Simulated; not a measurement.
CoSi (space group P2_13, No. 198; non-magnetic)

```yaml
crystal:
  lattice:
    - [4.38574, 0.00000, 0.00000]
    - [0.00000, 4.38574, 0.00000]
    - [0.00000, 0.00000, 4.38574]
  atoms:
    - { symbol: Co, position: [0.14565, 0.14565, 0.14565] }
    - { symbol: Co, position: [0.64565, 0.35435, 0.85435] }
    - { symbol: Co, position: [0.85435, 0.64565, 0.35435] }
    - { symbol: Co, position: [0.35435, 0.85435, 0.64565] }
    - { symbol: Si, position: [0.84330, 0.84330, 0.84330] }
    - { symbol: Si, position: [0.34330, 0.65670, 0.15670] }
    - { symbol: Si, position: [0.15670, 0.34330, 0.65670] }
    - { symbol: Si, position: [0.65670, 0.15670, 0.34330] }
```

Method: PBEsol, without spin-orbit coupling. k-mesh 11×11×11 (Γ-centred); smearing 0.05 eV (Fermi–Dirac).

```yaml
volume_per_atom: 10.54 Å³
density: 6.85 g/cm³
band_gap: zero
total_energy: -2857.972 eV/atom (σ→0; compares only within this code and set-up)
```

Stability against distortions was not tested. Starting moments died away, wholly or in part, for the base; another magnetic solution may exist. All final runs are without spin polarisation. CoSi is a semimetal: its highest filled and lowest empty bands overlap, so the zero gap is a property of the material.
